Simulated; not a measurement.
Hf vacancy in HfSiO4 (I4_1/amd)

Method: PBE, PAW (plane waves to 420 eV). The supercell holds 96 host sites (√2×√2×2 times the conventional tetragonal cell), with a 2×2×2 shifted k-point sampling for the final energies. Site at the start: the Hf site. Charged cells carry a point-charge image correction with potential alignment at far atoms. Dielectric constants: PBE linear response of the host. Host gap at this level: 5.31 eV. These values are not converged in cell size to better than tenths of an eV. The semilocal functional narrows the gap, so deep levels can fall outside it. Spin–orbit coupling is left out, which matters for these heavy elements. Each state is the lowest found from its start.

Formation energies E_f are given with the Fermi level at the valence-band maximum. Chemical conditions: Hf-rich (Δμ(Hf) = -1.93 eV, bounded by monoclinic HfO2; only phases computed here count, gases as isolated molecules at 0 K); O-rich (Δμ(Hf) = -10.38 eV, bounded by monoclinic HfO2; only phases computed here count, gases as isolated molecules at 0 K); Si-rich (Δμ(Hf) = -1.93 eV, bounded by monoclinic HfO2; only phases computed here count, gases as isolated molecules at 0 K). Reference phases: Hf: hcp Hf.

Charges from −2 to −4 were run; one beyond them could lie lower near a band edge.

| charge | moment (μB) | largest move off a lattice site (Å) | image correction with alignment (eV) | E_f, Hf-rich (eV) | E_f, O-rich (eV) | E_f, Si-rich (eV) | above the lowest spin state (eV) |
|---|---|---|---|---|---|---|---|
| −2† | 2.0 | 0.24 | 1.67 | – | – | – | 0.00 |
| −2† | not spin-polarised | 0.24 | 1.69 | – | – | – | 0.12 |
| −3† | 1.0 | 0.26 | 2.82 | – | – | – | 0.00 |
| −3† | 1.0 | 0.26 | 2.82 | – | – | – | 0.00 |
| −4 | not spin-polarised | 0.28 | 4.15 | 19.13 | 10.68 | 19.13 | 0.00 |

† Not settled in this cell, so no level is given: charge −2: a level filled in part, carriers not clearly localised, a large or scattered potential alignment; charge −3: a level filled in part, carriers not clearly localised.

Starting moments that weren't kept: charge −3 began with 3 μB and ended with 1.0.

Flagged in the runs: a host whose relaxation on this sampling wasn't shown to rest, a strain field that reaches the edge of the cell.

All states together cost very roughly 8 core-hours.
